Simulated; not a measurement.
AgBr: response to strain

Consider AgBr in the rock salt structure (space group Fm-3m, No. 225; a = 5.785 Å). Axes: x, y, z lie along the cube axes.

Strains are applied to the cell and any free atomic positions relax; under biaxial strain the out-of-plane vector relaxes too.

All numbers come from plane-wave PAW DFT at the r2SCAN level (unnamed code 500 eV), scalar-relativistic without spin-orbit coupling.

| case | gap character | smallest direct gap | band gap |
|---|---|---|---|
| base | indirect, L → Γ | 3.20 eV | 1.29 eV |
| biaxial strain −0.36 %, plane normal [001], relaxed out of plane | indirect, N → Γ | 3.20 eV | 1.27 eV |
| biaxial strain −1.88 %, plane normal [110], relaxed out of plane | indirect, S → Γ | ? | ? |
| isotropic strain −0.36 % | indirect, L → Γ | 3.24 eV | 1.29 eV |
| isotropic strain +1.50 % | indirect, L → Γ | 3.05 eV | 1.30 eV |
| isotropic strain +2.89 % | indirect, L → Γ | 2.91 eV | 1.31 eV |
| uniaxial strain ε_yy = +1.39 % | indirect, N → Γ | 3.13 eV | 1.25 eV |
| tensor shear ε_xz = −1.00 % | indirect, R → Γ | 3.15 eV | 1.28 eV |
| tensor shear ε_xy = −0.71 % | indirect, R → Γ | 3.17 eV | 1.28 eV |
| tensor shear ε_xy = −0.92 % | indirect, R → Γ | 3.16 eV | 1.28 eV |

Problem. Some entries are withheld; estimate them.

Solution. 
- biaxial strain −1.88 %, plane normal [110], relaxed out of plane, smallest direct gap: 3.11 eV
- biaxial strain −1.88 %, plane normal [110], relaxed out of plane, band gap: 1.21 eV

No phonon test of stability was made. k-point labels follow each cell's own Brillouin zone.
